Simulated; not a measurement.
The reference is KNbO$_{3}$ (space group P4mm, No. 99; a = 3.9927 Å, c = 4.2227 Å).

(Cell as relaxed with PBE.)

Levels (PAW): PBE (420 eV, no SOC); r2SCAN (500 eV, scalar-relativistic without spin-orbit coupling).

Each level relaxes its own structure.

| base | PBE | r2SCAN |
|---|---|---|
| volume per atom | 13.46 Å³ | 12.98 Å³ |
| lattice parameter a | 3.993 Å | 3.975 Å |

Perturbation: a negative pressure, −1 GPa.

```csv
quantity,PBE,r2SCAN
shortest interatomic distance,1.816 Å,___
c/a ratio,1.095,___
```

Task: What does r2SCAN give?

Result: 
- shortest interatomic distance, r2SCAN: 1.840 Å
- c/a ratio, r2SCAN: 1.039

PBE's shortest interatomic distance lies 0.024 Å below r2SCAN's (1.3 %); PBE's c/a ratio lies 0.056 above r2SCAN's. The two levels end in clearly different cell shapes (a soft spacing or a collapse), which may drive these differences. Neither level is exact; r2SCAN is the comparison here, not a measurement.

Load acts through the strain it causes; cell and atoms are relaxed under it. Whether these cells are dynamically stable was not tested. This is not the structure that KNbO3 has at room temperature and ambient pressure.
